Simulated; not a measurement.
The parent structure is CdTe in the rock salt structure (space group Fm-3m, No. 225; a = 6.022 Å; a model cell).

All numbers come from Kohn–Sham DFT with the PBE-D3(BJ) functional, run with PAW and 420 eV plane waves, without spin-orbit coupling.

Before the change:

- Lattice parameter a = 6.022 Å

The change: a hydrostatic pressure of 1.5 GPa.

### Question
How does this affect the lattice parameter a?

### Answer
The lattice parameter a falls by 0.051 Å to 5.971 Å.

Load acts through the strain it causes; cell and atoms are relaxed under it. Stability against distortions was not tested. The base started in Pnma and relaxed to Fm-3m at this level. The final runs are not spin-polarised. This is not the structure that CdTe has at room temperature and ambient pressure.
